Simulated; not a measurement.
A periodic model of liquid or glassy (it is in mid-quench) IGZO (In6Ga12Zn6O33): The frame is taken from the quench, at a set temperature of 1667 K (mean kinetic temperature of the ramp that ends there 1785 K), run with the CHGNet potential and a short-range wall. O atoms were pushed apart under 1.9 Å during the dynamics, to hinder bonds among them. The volume is set by the preparation, not predicted. It is a model cell: composition and starting density were chosen by hand, and all elements were melted together. The stretch lasted under a few ps.

```
CELL_PARAMETERS angstrom
      8.89183     0.00000     0.00000
      0.00000     8.89183     0.00000
      0.00000     0.00000     8.89183
ATOMIC_POSITIONS crystal
  In 0.59814 0.42530 0.27168
  In 0.33873 0.70445 0.05794
  In 0.07912 0.53629 0.04462
  In 0.31210 0.81136 0.40153
  In 0.90351 0.63237 0.73166
  In 0.18415 0.86911 0.74237
  Ga 0.17913 0.14105 0.01201
  Ga 0.80652 0.33054 0.94515
  Ga 0.70725 0.67472 0.04824
  Ga 0.24499 0.39727 0.29209
  Ga 0.39308 0.39417 0.94989
  Ga 0.52279 0.09588 0.15818
  Ga 0.31269 0.49776 0.60965
  Ga 0.64704 0.32153 0.61645
  Ga 0.52743 0.04221 0.81185
  Ga 0.84320 0.98487 0.93743
  Ga 0.69256 0.86026 0.30679
  Ga 0.11027 0.25102 0.71053
  Zn 0.91822 0.60869 0.34322
  Zn 0.58378 0.74011 0.67275
  Zn 0.03677 0.96173 0.29557
  Zn 0.39155 0.14049 0.48331
  Zn 0.84805 0.94024 0.61921
  Zn 0.94727 0.23276 0.44827
  O  0.04525 0.39769 0.30350
  O  0.20289 0.08212 0.81058
  O  0.57146 0.13621 0.59908
  O  0.49229 0.95061 0.28272
  O  0.27702 0.69400 0.60237
  O  0.68517 0.65447 0.82463
  O  0.94744 0.76728 0.54088
  O  0.57513 0.81610 0.49833
  O  0.71452 0.92020 0.79430
  O  0.65418 0.24825 0.15438
  O  0.97661 0.81339 0.89723
  O  0.41999 0.25484 0.29369
  O  0.33430 0.36503 0.75353
  O  0.63771 0.26939 0.83433
  O  0.15402 0.01020 0.14504
  O  0.95960 0.12947 0.61088
  O  0.51121 0.51312 0.09154
  O  0.43359 0.14980 0.96776
  O  0.68497 0.93255 0.07400
  O  0.83497 0.51505 0.03952
  O  0.21014 0.32278 0.50778
  O  0.52701 0.49306 0.50989
  O  0.21061 0.57876 0.88148
  O  0.34940 0.62525 0.27822
  O  0.17938 0.98503 0.48720
  O  0.95645 0.38973 0.78784
  O  0.93874 0.17099 0.95312
  O  0.78483 0.38803 0.47797
  O  0.69519 0.66003 0.26154
  O  0.04921 0.72661 0.19148
  O  0.82496 0.01580 0.38158
  O  0.25178 0.31707 0.06082
  O  0.39133 0.85467 0.85902
```

Computed with PBE, scalar-relativistic without spin-orbit coupling (plane waves to 420 eV, PAW). Sampling: the zone centre alone; Fermi-Dirac width 0.1 eV; no spin polarisation.

Task: What static pressure (without the ions' kinetic part) does the frame have on this sampling and cutoff?

Result: 5.30 GPa

Task: Give the DFT forces beside those of the CHGNet potential, and the mean absolute difference of the components.

Result: 
| atom | Fx | Fy | Fz | Fx CHGNet | Fy CHGNet | Fz CHGNet |
|---|---|---|---|---|---|---|
| In1 | 0.97 | 0.17 | 5.23 | 0.78 | 0.24 | 5.00 |
| In2 | 0.97 | 2.14 | -1.15 | 0.72 | 1.81 | -1.21 |
| In3 | -4.55 | -0.82 | 2.67 | -3.96 | -0.45 | 2.46 |
| In4 | 1.15 | 0.92 | 0.39 | 1.19 | 1.00 | 0.19 |
| In5 | 0.41 | -0.83 | 0.32 | 0.36 | -0.66 | 0.42 |
| In6 | -0.90 | -1.43 | -0.59 | -0.76 | -1.06 | -0.48 |
| Ga7 | -0.50 | -0.95 | -2.40 | -0.30 | -1.18 | -1.79 |
| Ga8 | -1.30 | -0.89 | -0.20 | -1.28 | -0.60 | 0.15 |
| Ga9 | -1.01 | 0.58 | -1.85 | -1.01 | 0.54 | -1.63 |
| Ga10 | 1.89 | -1.29 | 0.88 | 1.89 | -1.29 | 0.58 |
| Ga11 | 3.48 | -0.62 | -2.08 | 2.93 | -0.80 | -1.59 |
| Ga12 | -0.22 | 2.01 | -2.15 | -0.24 | 1.74 | -1.89 |
| Ga13 | 1.64 | -0.44 | -1.92 | 1.68 | -0.50 | -1.87 |
| Ga14 | -0.26 | 1.84 | 0.77 | -0.22 | 1.88 | 0.30 |
| Ga15 | 0.49 | 0.61 | -0.22 | 0.35 | 0.60 | -0.18 |
| Ga16 | 1.27 | -0.41 | 1.40 | 1.06 | -0.43 | 1.21 |
| Ga17 | -1.08 | 2.69 | 1.89 | -1.01 | 2.53 | 1.85 |
| Ga18 | -0.33 | -0.34 | -0.54 | -0.24 | -0.56 | -0.65 |
| Zn19 | 0.70 | -0.10 | 0.30 | 0.65 | -0.03 | 0.22 |
| Zn20 | -0.71 | -0.97 | 1.51 | -0.68 | -0.79 | 1.31 |
| Zn21 | -2.11 | -0.51 | 1.75 | -2.06 | -0.73 | 1.71 |
| Zn22 | -1.05 | 0.03 | -0.49 | -1.11 | 0.00 | -0.46 |
| Zn23 | -0.60 | 1.39 | -1.50 | -0.52 | 1.38 | -1.56 |
| Zn24 | -0.92 | 2.57 | -3.58 | -0.82 | 2.51 | -3.40 |
| O25 | -2.07 | 1.02 | -1.49 | -1.95 | 1.09 | -1.37 |
| O26 | -0.67 | 2.42 | -0.37 | -0.82 | 2.32 | -0.47 |
| O27 | -1.90 | -2.36 | 0.35 | -1.80 | -2.08 | 0.52 |
| O28 | -1.29 | -1.81 | 0.90 | -1.06 | -1.68 | 1.06 |
| O29 | -0.52 | 0.48 | 0.35 | -0.77 | 0.28 | 0.29 |
| O30 | 0.15 | -2.01 | 1.74 | 0.45 | -2.21 | 1.79 |
| O31 | -0.06 | -2.07 | 0.19 | -0.15 | -2.31 | 0.24 |
| O32 | -0.43 | 0.97 | -2.22 | -0.61 | 1.28 | -2.16 |
| O33 | -1.31 | 2.26 | -1.91 | -1.15 | 2.52 | -1.64 |
| O34 | 3.42 | -0.40 | -1.65 | 3.93 | -0.34 | -1.89 |
| O35 | 0.62 | 0.11 | -1.24 | 0.62 | 0.04 | -1.55 |
| O36 | -1.94 | 0.82 | 0.88 | -2.14 | 0.83 | 1.12 |
| O37 | 0.21 | -1.50 | 1.44 | -0.03 | -1.52 | 1.36 |
| O38 | 1.28 | 1.71 | -0.94 | 1.35 | 1.50 | -0.89 |
| O39 | 1.25 | -1.65 | 0.65 | 1.22 | -1.11 | 0.13 |
| O40 | 0.76 | -0.95 | 3.42 | 0.94 | -0.97 | 3.65 |
| O41 | -1.56 | 1.69 | -5.34 | -1.46 | 1.65 | -5.15 |
| O42 | 0.02 | -1.01 | 0.75 | -0.08 | -1.24 | 0.33 |
| O43 | 1.04 | -1.80 | 0.79 | 1.02 | -1.58 | 0.85 |
| O44 | 1.55 | -1.12 | 0.25 | 1.09 | -0.93 | 0.12 |
| O45 | 0.59 | 0.43 | 1.38 | 0.75 | 0.37 | 1.50 |
| O46 | -1.42 | -1.02 | 1.43 | -1.58 | -1.38 | 1.63 |
| O47 | 2.31 | 1.53 | -0.47 | 2.34 | 1.49 | -0.43 |
| O48 | -1.17 | -1.60 | -0.12 | -1.25 | -1.53 | 0.10 |
| O49 | 1.67 | -0.38 | 0.01 | 1.90 | -0.33 | 0.11 |
| O50 | 0.78 | 2.00 | -0.65 | 0.59 | 1.93 | -0.45 |
| O51 | 0.56 | -1.41 | 1.06 | 0.23 | -1.83 | 1.02 |
| O52 | 1.00 | 0.02 | -0.79 | 0.95 | 0.25 | -0.72 |
| O53 | 1.36 | -0.20 | -0.31 | 1.52 | -0.14 | -0.48 |
| O54 | -0.24 | -0.75 | 1.06 | -0.26 | -1.16 | 1.25 |
| O55 | 0.62 | -1.56 | -0.93 | 0.64 | -1.43 | -1.23 |
| O56 | -3.15 | 3.16 | 2.88 | -2.89 | 3.47 | 2.45 |
| O57 | 1.10 | -0.37 | 0.43 | 1.03 | -0.37 | 0.22 |
(forces in eV/Å)
Mean absolute difference 0.162 eV/Å against an r.m.s. DFT component of 1.53 eV/Å.
